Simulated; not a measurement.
**What biaxial strain −4.84 %, plane normal [111], relaxed out of plane does to Ba**

The reference is Ba in the bcc (W type) structure (space group Im-3m, No. 229; a = 5.0243 Å; relaxed with 0.1 eV smearing). Axes: x, y, z lie along the cube axes.

Modification: biaxial strain −4.84 %, plane normal [111], relaxed out of plane (Cartesian); in-plane vectors clamped, the third vector and the atoms free.

All numbers come from PBE, scalar-relativistic without spin-orbit coupling, earlier PAW set. Settings: 19×19×19 k-points, 0.1 eV Fermi–Dirac smearing.

```csv
quantity,base,changed,shift
volume per atom,63.41 Å³,58.16 Å³,-5.25 Å³
space group,Im-3m (No. 229),R-3m (No. 166),–
energy relative to the base (free energy F),0 meV/atom,+23 meV/atom,+23 meV/atom
"pressure (mean of the normal stresses, compression positive)",0.0 GPa,0.8 GPa,+0.8 GPa
band gap,zero,zero,–
out-of-plane strain,–,+1.29 %,–
ratio −ε⊥/ε∥,–,0.27,–
```

Final structure (turned so that z lies along the plane normal):

```yaml
crystal:
  lattice:
    - [6.76147, 0.00000, 0.00000]
    - [3.38073, 5.85560, 0.00000]
    - [3.38073, -1.95187, 1.46902]
  atoms:
    - { symbol: Ba, position: [0.00000, 0.00000, 0.00000] }
```

Whether these cells are dynamically stable was not tested.
